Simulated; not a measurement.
A computed series for HfS2: response to strain

Take HfS₂ in the CdI2 type structure (space group P-3m1, No. 164; a = 3.606 Å, c = 5.768 Å; layered, stacked along the Cartesian z axis) as the base. Axes: x lies along a and z along c of the hexagonal cell.

Strains are applied to the cell and any free atomic positions relax; under biaxial strain the out-of-plane vector relaxes too.

Level of theory: plane-wave PAW DFT at the PBE-D3(BJ) level (unnamed code 420 eV), spin-orbit coupling left out.

Notes on the quantities. pressure: mean of the normal stresses, compression positive.

| variant | shortest interatomic distance | smallest direct gap | band gap | pressure |
|---|---|---|---|---|
| base | 2.541 Å | 1.81 eV | 0.85 eV | 0.00 GPa |
| biaxial strain −3.78 %, plane normal [001], relaxed out of plane | 2.512 Å | 1.39 eV | 0.41 eV | 4.88 GPa |
| biaxial strain −0.43 %, plane normal [001], relaxed out of plane | … | 1.79 eV | 0.82 eV | 0.49 GPa |
| biaxial strain +0.71 %, plane normal [001], relaxed out of plane | 2.546 Å | 1.80 eV | 0.89 eV | -0.77 GPa |
| isotropic strain −0.78 % | 2.533 Å | … | 0.74 eV | 1.14 GPa |
| uniaxial strain ε_xx = +3.54 % | 2.538 Å | 1.64 eV | 0.95 eV | -1.92 GPa |
| uniaxial strain ε_xx = +5.28 % | 2.536 Å | 1.54 eV | … | -2.75 GPa |

**Question.** Some entries are withheld; estimate them.

**Answer.** 
- biaxial strain −0.43 %, plane normal [001], relaxed out of plane, shortest interatomic distance: 2.537 Å
- isotropic strain −0.78 %, smallest direct gap: 1.72 eV
- uniaxial strain ε_xx = +5.28 %, band gap: 0.99 eV

With Hf present, leaving out spin-orbit coupling can change the band edges. No phonon test of stability was made.
